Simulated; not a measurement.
```yaml
crystal:
  lattice:
    - [4.04958, 0.00000, 0.00000]
    - [-2.02479, 3.50704, 0.00000]
    - [0.00000, 0.00000, 38.95359]
  atoms:
    - { symbol: Ga, position: [0.33333, 0.66667, 0.99755] }
    - { symbol: P, position: [0.33333, 0.66667, 0.05917] }
    - { symbol: Ga, position: [0.66667, 0.33333, 0.07850] }
    - { symbol: P, position: [0.66667, 0.33333, 0.14025] }
    - { symbol: Ga, position: [0.33333, 0.66667, 0.15959] }
    - { symbol: P, position: [0.33333, 0.66667, 0.22132] }
    - { symbol: Ga, position: [0.66667, 0.33333, 0.24065] }
    - { symbol: P, position: [0.66667, 0.33333, 0.30239] }
    - { symbol: Ga, position: [0.33333, 0.66667, 0.32172] }
    - { symbol: P, position: [0.33333, 0.66667, 0.38346] }
    - { symbol: Ga, position: [0.66667, 0.33333, 0.40279] }
    - { symbol: P, position: [0.66667, 0.33333, 0.46454] }
    - { symbol: Ga, position: [0.33333, 0.66667, 0.48372] }
    - { symbol: As, position: [0.33333, 0.66667, 0.54783] }
    - { symbol: Ga, position: [0.66667, 0.33333, 0.56940] }
    - { symbol: As, position: [0.66667, 0.33333, 0.63343] }
    - { symbol: Ga, position: [0.33333, 0.66667, 0.65501] }
    - { symbol: As, position: [0.33333, 0.66667, 0.71905] }
    - { symbol: Ga, position: [0.66667, 0.33333, 0.74064] }
    - { symbol: As, position: [0.66667, 0.33333, 0.80467] }
    - { symbol: Ga, position: [0.33333, 0.66667, 0.82627] }
    - { symbol: As, position: [0.33333, 0.66667, 0.89030] }
    - { symbol: Ga, position: [0.66667, 0.33333, 0.91189] }
    - { symbol: As, position: [0.66667, 0.33333, 0.97587] }
```

Methods: PBE (plane waves to 420 eV, PAW); r2SCAN (plane waves to 500 eV, PAW); HSE06 (plane waves to 420 eV, PAW); HSE06 with spin-orbit coupling (plane waves to 420 eV, PAW). Geometries and values that name no level are of the first. Values not marked SOC have no spin–orbit coupling; PBE gaps are too small against experiment. Its k-point mesh 9×9×1, Fermi–Dirac width 0.01 eV. HSE06 ran on meshes of its own (6×6×1, 6×6×3); its edges and gaps are taken over the mesh and over extra points off it, mostly where PBE has its edges.

Q: This cell holds two materials in layers. Name them, and give its gap and band alignment.

A: A (0001) superlattice of 6 layers of GaP and 6 of GaAs (both in the wurtzite type), in-plane lattice that of GaAs; the cell holds Ga12P6As6 (GaP and GaAs held in this type, which need not be the stable form). Offsets are the edge of GaAs less that of GaP.
```
Property                                                                                  Value
------------------------------------------------------------------------  ---------------------
strain of bulk GaP held on this lattice, in plane and along the normal    +4.33 %, then -1.32 %
PBE gap of the superlattice over the mesh and listed points off it                      0.21 eV
slope of the mean potential energy in GaP                                        -0.7 MV/cm × e
slope of the mean potential energy in GaAs                                       +0.7 MV/cm × e
HSE06 gap of the superlattice over the mesh and listed points off it                    0.87 eV
r2SCAN gap of the superlattice over the mesh and listed points off it                   0.51 eV
HSE06+SOC gap of the superlattice over the mesh and listed points off it                0.76 eV
valence offset, GaAs less GaP (PBE)                                                    +0.38 eV
valence offset, GaAs less GaP (HSE06 edges on the PBE line-up)                         +0.42 eV
conduction offset, GaAs less GaP (HSE06 edges on the PBE line-up)                      +0.20 eV
alignment (HSE06 edges on the PBE line-up)                                  type II (staggered)
```
